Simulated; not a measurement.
Most stable of the computed structures of the (100) surface of silicon (Si plane on top) against the chemical potentials. Δμ(H) counts from half an H2 molecule at 0 K. Candidates: p(2x1) buckled dimers; p(2x1) symmetric dimers; 2x1 monohydride; 3x1 monohydride and dihydride rows; ideal bulk-terminated 1x1; c(4x2) alternately buckled dimers; 2x1 dimers with one H each; p(2x2) alternately buckled dimers. Reservoirs: Si: silicon. These are constructed structures in small cells; real faces may alloy, dewet or reconstruct in larger ones, and not all known structures of the face are among them. Slabs of about 11 Å, Fermi-Dirac smearing of 0.025 eV. Bottom of the slabs: dihydride, held. Relaxed from the named starts with such symmetry as they have, on meshes of like density; energies extrapolated to zero smearing; spin only where a row says so; no spin-orbit coupling, no U. Brackets mark spin-polarised runs, whose order is one that fits the cell.

Level of theory: PBE (plane waves to 420 eV, PAW).

```
Δμ(H) (eV)                    lowest structure
----------  ----------------------------------
-2.0         c(4x2) alternately buckled dimers
-1.5         c(4x2) alternately buckled dimers
-1.0                                         ?
-0.5                                         ?
0.0         3x1 monohydride and dihydride rows
```

Q: What belongs in the gaps?

A: 
- -1.0, lowest structure: c(4x2) alternately buckled dimers
- -0.5, lowest structure: 2x1 monohydride
